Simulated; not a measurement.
Here is the system:

```yaml
crystal:
  lattice:
    - [4.31852, 0.00000, 0.00000]
    - [-2.15926, 3.73995, 0.00000]
    - [0.00000, 0.00000, 7.01627]
  atoms:
    - { symbol: Mg, position: [0.66667, 0.33333, 0.00104] }
    - { symbol: Mg, position: [0.33333, 0.66667, 0.50104] }
    - { symbol: Te, position: [0.66667, 0.33333, 0.62416] }
    - { symbol: Te, position: [0.33333, 0.66667, 0.12416] }
```

A single point on MgTe with a change (pressure 10 GPa), its geometry relaxed with PBE.

Method: PBE, with spin-orbit coupling. Settings: 8×8×5 k-points, 0.05 eV Fermi–Dirac smearing.

Q: What is the computed band gap?

A: 2.79 eV.

Q: Estimate the valence-band top at Γ (three highest Kramers pairs, from the VBM).

A: 0.00, -0.02, -0.65 eV.

Single points use the geometry relaxed with PBE. Load acts through the strain it causes; cell and atoms are relaxed under it. Whether these cells are dynamically stable was not tested. Tetrahedral semiconductors of this kind turn to denser phases somewhere between about 1 and 50 GPa; those were not computed, so compressed cells here can lie past the real transition. The cell was made from MgTe in the wurtzite structure (space group P6_3mc, No. 186) by this change: pressure 10 GPa.
